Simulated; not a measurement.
ZnO (F-43m), PBEsol with spin-orbit coupling, rigid bands: Condition of this run: hydrostatic pressure -2 GPa (the target of the relaxation). band gap 0.55 eV, N_c = 1.11e18 cm⁻³ and N_v = 8.81e19 cm⁻³ at 300 K, conductivity masses of 0.134 mₑ (electrons) and 1.80 mₑ (holes). Take k_BT = 0.02585 eV.

Question: Find the intrinsic carrier density and the intrinsic Fermi level.

Answer: n_i = √(N_c N_v) exp(−E_g/2k_BT) = 9.89e18 × exp(−10.64) = 2.4e14 cm⁻³. The level lies (k_BT/2) ln(N_v/N_c) = 57 meV from mid-gap (positive towards the conduction band). Each 0.1 eV added to the gap lowers n_i by a factor of 6.9.

Question: What thermal injection velocity √(2k_BT/πm) limits a ballistic channel?

Answer: 1.47e7 cm/s for electrons and 4.01e6 cm/s for holes, a ratio of √(m_h/m_e) = 3.67, for dilute carriers.

Question: A film of it is 5 nm thick. Estimate the confinement energies in an infinite well.

Answer: ħ²π²/(2m t²) = 0.376 eV·nm²/(m/mₑ × t²) gives 112 meV for electrons and 8.36 meV for holes, so the gap would widen to about 0.67 eV. Finite barriers and nonparabolic bands lower this, and with several valleys or bands the heaviest mass along the normal sets the lowest level, not this average.

Rigid, parabolic bands with the computed gap, which PBEsol puts far too low for ZnO, so that the real intrinsic density is many orders of magnitude smaller; masses take one relaxation time for all states.
